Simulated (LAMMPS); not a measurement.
Impacts of C atoms on a fresh (001) slab of C (diamond structure) at 300 K, 7° from the normal (azimuth 22°), up to 40 at each energy; slab depth and time followed grow with the energy.

Level of theory: classical MD, pair style tersoff/zbl, file SiC.tersoff.zbl (LAMMPS).

```tsv
energy (eV)	mean depth of stopped ions	reflected	sputter yield	vacant sites below 4 Å
20	-0.2 ± 0.1 Å	3 of 40	___	0
50	0.3 ± 0.2 Å	0 of 40	0.03 ± 0.02 atoms/ion	0
100	1.5 ± 0.2 Å	0 of 40	0.03 ± 0.02 atoms/ion	0
200	2.3 ± 0.3 Å	0 of 32	0.19 ± 0.07 atoms/ion	0.12 ± 0.06
500	7.5 ± 0.6 Å	0 of 19	0.2 ± 0.1 atoms/ion	1.6 ± 0.2
750	___	___	0.3 ± 0.2 atoms/ion	3.8 ± 0.4
1000	26 ± 3 Å	___	0.2 ± 0.1 atoms/ion	5.4 ± 0.4
```

**Question.** Some entries are withheld; supply them. There were 12 impacts at 750 eV and 10 at 1000 eV.

**Answer.** 
- 750, reflected: 0 of 12
- 20, sputter yield: 0 atoms/ion
- 1000, reflected: 0 of 10
- 750, mean depth of stopped ions: 15 ± 2 Å

Caution: no electronic stopping, which lengthens ranges.

Caution: depths under zero lie above the old surface, the extra atoms can include the ion, and sites are counted after a short relaxation.

Caution: the (001) face starts bulk-cut, without dimer rows.
